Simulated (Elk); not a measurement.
# Convergence study of the k-point mesh for Cs (Im-3m, 1 atom in the cell)

```
Cs
1.0
   -3.03475     3.03475     3.03475
    3.03475    -3.03475     3.03475
    3.03475     3.03475    -3.03475
Cs
1
Cartesian
  0.00000   0.00000   0.00000
```

Method of the run: PBEsol, all-electron FP-LAPW, Elk's shipped species files, APW+lo basis with extra local orbitals (Elk 10.2.4).

Base settings: xctype = 22; rgkmax = 7.5; swidth = 0.00367493 Ha; ngridk = 7 7 7; gmaxvr = 14 1/bohr; nxlo = 2; lorbcnd = true; lmaxi = 2; maxscl = 100.

The second cell is the first with its lattice scaled by 0.98.

Only quantities that move along the ladder and can be compared are tabulated.

The starting cell has typed, rounded lattice constants, without a prior relaxation at this level. Its lattice was rescaled by up to half a per cent. Values depend on the basis (sphere radii, cutoffs, local orbitals), which need not be converged.

| ngridk | free energy less the last step's (meV/atom) | energy of the compressed cell less the first (meV/atom) |
|---|---|---|
| 2 2 2 | 98.67 | -26.08 |
| 3 3 3 | -66.01 | -3.99 |
| 4 4 4 | 24.87 | 1.94 |
| 5 5 5 | -6.47 | 0.32 |
| 6 6 6 | 3.65 | 0.88 |
| 7 7 7 | -1.38 | 0.89 |
| 8 8 8 | 0.68 | 1.35 |
| 9 9 9 | -0.51 | 0.83 |
| 10 10 10 | 0.39 | 0.83 |
| 11 11 11 | -0.14 | 0.62 |
| 14 14 14 | -0.03 | 1.06 |
| 15 15 15 | -0.04 | 0.87 |
| 17 17 17 | 0.07 | 0.87 |
| 18 18 18 | 0.03 | 0.99 |
| 20 20 20 | -0.01 | 1.00 |
| 23 23 23 | 0.02 | 0.93 |
| 25 25 25 | 0.00 | 0.95 |

Coarsest ngridk that holds the free energy within 5 meV/atom of the last step, with all finer ones: 6 6 6; the step before is off by 6.5 meV/atom.

Coarsest ngridk that holds the energy of the compressed cell less the first within 0.2 meV/atom of the last step, with all finer ones: 14 14 14; the step before is off by 0.33 meV/atom.

The energy difference between the two cells stays within 1 meV/atom of the last step's from 4 4 4 on, the total only from 8 8 8 on: much of the error is common to both cells and cancels.
